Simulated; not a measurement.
Take SnS in the GeS type structure (space group Pnma, No. 62; a = 11.155 Å, b = 4.000 Å, c = 4.261 Å) as the base.

All numbers come from plane-wave PAW DFT at the PBE-D3(BJ) level (unnamed code 420 eV), no SOC.

One change was made to it. Results:

```csv
quantity,base,after
band gap,0.70 eV,zero
shortest interatomic distance,2.642 Å,2.489 Å
```

**Question.** Which change produced these results?
A. pressure 30 GPa
B. pressure 9 GPa
C. pressure 2.1 GPa

**Answer.** A, pressure 30 GPa. For comparison, the shortest interatomic distance in the other runs: pressure 2.1 GPa gives 2.624 Å; pressure 9 GPa gives 2.571 Å.

A case with no gap was solved on a k-mesh chosen for an insulator, which is coarse for it. Load acts through the strain it causes; cell and atoms are relaxed under it. No phonon test of stability was made. No other phases were tried under pressure. The final runs are not spin-polarised. Along this pressure series the structure jumps between pressure 9 GPa and pressure 15 GPa; cells beyond that are another form of it. The zero or small gap of SnS under pressure 30 GPa and SnS under pressure 9 GPa can change with the level of theory.
